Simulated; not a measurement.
Given:

```yaml
crystal:
  lattice:
    - [4.50658, -0.01848, 0.00000]
    - [-2.26929, 3.91205, 0.00000]
    - [0.00000, 0.00000, 4.98884]
  atoms:
    - { symbol: Se, position: [0.21730, 0.00080, 0.83357] }
    - { symbol: Se, position: [0.00040, 0.21649, 0.16655] }
    - { symbol: Se, position: [0.78231, 0.78271, 0.49989] }
```

No spin polarisation.

The values are results of r2SCAN (PAW; 500 eV plane waves; no spin-orbit coupling), earlier PAW set, not measurements. Settings: 9×9×7 k-points, 0.05 eV Fermi–Dirac smearing.

What is the computed stress (xx, yy, zz, yz, xz, xy; compression positive)?

(0.00, 0.00, 0.00, 0.00, 0.04, 0.03) GPa.

The cells carry an imposed strain or load. No phonon test of stability was made. The cell was made from Se (space group P3_121, No. 152; made of chains) by this change: tensor shear ε_xy = −0.41 %. No dispersion term is included, though the crystal is made of layers, chains or molecules, so its spacings can come out too wide.
